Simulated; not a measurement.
We look at the energy of rock-salt NiO in one spin order over another. The value is E(A) − E(B), in meV per atom.

A: NiO (P1, a slightly distorted rock-salt supercell), 64 atoms in the cell; metallic (partly filled levels) with PBE; spin state with PBE: moments up on 16 and down on 16 Ni atoms, but not in the type-II antiferromagnetic order of NiO's ground state (some O atoms carry moments of about 0.2 μB, which that order forbids), net moment 0.3 μB a cell, k-point mesh 4×4×4 on the run's own vectors.
```
CELL_PARAMETERS angstrom
      8.41492    -0.00104    -0.00182
     -0.00104     8.41633    -0.00315
     -0.00182    -0.00315     8.41614
ATOMIC_POSITIONS crystal
  Ni 0.99955 0.99985 0.99994
  O  0.24817 0.99729 0.99969
  Ni 0.00013 0.24989 0.25000
  O  0.24914 0.24996 0.24968
  Ni 0.24981 0.99989 0.24976
  O  0.99967 0.00072 0.25067
  Ni 0.24968 0.24965 0.99990
  O  0.00019 0.25068 0.00005
  Ni 0.00013 0.99961 0.49993
  O  0.24900 0.99819 0.49988
  Ni 0.99946 0.24984 0.74993
  O  0.24904 0.24981 0.75004
  Ni 0.24988 0.99962 0.74992
  O  0.99976 0.00036 0.74925
  Ni 0.24981 0.24974 0.49987
  O  0.00003 0.24843 0.49988
  Ni 0.00005 0.50021 0.00006
  O  0.24995 0.50073 0.99983
  Ni 0.99982 0.75005 0.25002
  O  0.24869 0.74967 0.24808
  Ni 0.25000 0.49998 0.24971
  O  0.99993 0.49917 0.24985
  Ni 0.24966 0.74968 0.99973
  O  0.00057 0.74982 0.99907
  Ni 0.00005 0.49994 0.50003
  O  0.24911 0.50130 0.50004
  Ni 0.00037 0.74999 0.75003
  O  0.25005 0.74961 0.75071
  Ni 0.25002 0.50000 0.75019
  O  0.00001 0.49946 0.75017
  Ni 0.25044 0.74972 0.49987
  O  0.00015 0.75053 0.50099
  Ni 0.49970 0.99994 0.99980
  O  0.75061 0.99849 0.00019
  Ni 0.50009 0.25014 0.25004
  O  0.75224 0.25020 0.25054
  Ni 0.75009 0.00035 0.24990
  O  0.49877 0.00196 0.24953
  Ni 0.74973 0.25018 0.00008
  O  0.49924 0.25130 0.99839
  Ni 0.50036 0.99984 0.49989
  O  0.75191 0.99930 0.50004
  Ni 0.49956 0.24993 0.74981
  O  0.74856 0.25007 0.74946
  Ni 0.74998 0.00015 0.75017
  O  0.49943 0.00044 0.75013
  Ni 0.75011 0.25010 0.50003
  O  0.49989 0.25036 0.50082
  Ni 0.49964 0.50035 0.00000
  O  0.74961 0.50239 0.00030
  Ni 0.50015 0.75024 0.25008
  O  0.75099 0.75028 0.25168
  Ni 0.75026 0.50002 0.25009
  O  0.49963 0.49868 0.25013
  Ni 0.75004 0.75026 0.00018
  O  0.49830 0.75038 0.99900
  Ni 0.50062 0.50012 0.50005
  O  0.75151 0.50182 0.50017
  Ni 0.50056 0.75013 0.75017
  O  0.75224 0.75015 0.74983
  Ni 0.75004 0.50001 0.75019
  O  0.50011 0.49910 0.75065
  Ni 0.75089 0.75022 0.50043
  O  0.50281 0.74970 0.50145
```

B: NiO (rock salt, Fm-3m), 2 atoms in the cell; metallic (partly filled levels) with PBE; spin state with PBE: ferromagnetic, net moment 1.8 μB a cell, k-point mesh 14×14×14 on the run's own vectors.
```yaml
crystal:
  lattice:
    - [0.00000, 2.10865, 2.10865]
    - [2.10865, 0.00000, 2.10865]
    - [2.10865, 2.10865, 0.00000]
  atoms:
    - { symbol: Ni, position: [0.00000, 0.00000, 0.00000] }
    - { symbol: O, position: [0.50000, 0.50000, 0.50000] }
```

Computed with an electronic-structure code (plane waves, PAW), its PAW set soft_1, cutoff 500 eV with r2SCAN and 420 eV with PBE. The structures are at rest with PBE; other levels are single points on them. Neutral cells; Fermi-Dirac smearing of at most 0.05 eV in the solids, energies taken to zero width. The lattices are those relaxed with PBE, so at other levels the solids can be strained. Larger cells are relaxed from a start prepared with the learned potential CHGNet, on a coarser mesh till forces fall under 0.03 eV/Å, which some starts already meet. A dispersion term (D3(BJ), or D4 for r2SCAN) was computed beside these levels and is taken off wherever the name lacks it. Space groups of crystals are read within 0.01 Å. Static lattices, no vibrational contributions. The structures are the rest points that the relaxations reached, not proven lowest. The d electrons get no Hubbard U. Spin states are those reached from the starting moments, not proven ground states. The state moves with the level: A is free of partly filled levels with r2SCAN but metallic or partly filled with PBE; B is free of partly filled levels with r2SCAN but metallic or partly filled with PBE; A has a net moment of 0.0 μB with r2SCAN and 0.3 μB with PBE; B has a net moment of 2.0 μB with r2SCAN and 1.8 μB with PBE. Where moments are parallel, another order may lie lower. No phonons were computed, so the higher form may be unstable once its symmetry is let go. The spin orders are those of the cells' starts and needn't be lowest. Both cells are rock salt, A with small displacements, so the difference is mainly one of magnetic order, not of crystal structure.

Problem. What value does r2SCAN give?

Solution. -42 meV/atom for A less B, so the cell with moments up and down (A) lies lower than the ferromagnetic one (B). As A isn't in the type-II order, this is not the full gain of NiO's antiferromagnetic ground state.

The program is a first-principles code.
